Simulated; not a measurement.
Gap of an H-capped Si nanowire along [100], 25 atoms a period besides the caps at several levels, all on one geometry.

Levels: PBE (plane waves to 420 eV, PAW); r2SCAN (plane waves to 500 eV, PAW); HSE06. Unmarked values and the geometry are of the first. Mesh 1×1×6. No spin polarisation. Isolated but for its images some 11 Å away. An idealised model, cut from the bulk lattice. Only distortions within the start's symmetry and period were free. HSE06 ran on a 1×1×4 mesh and at PBE's edge points.

```
level   gap (eV)
------  --------
PBE         2.60
r2SCAN         ?
HSE06       3.35
```

Q: Complete the blanks.

A: 
- r2SCAN, gap (eV): 2.87
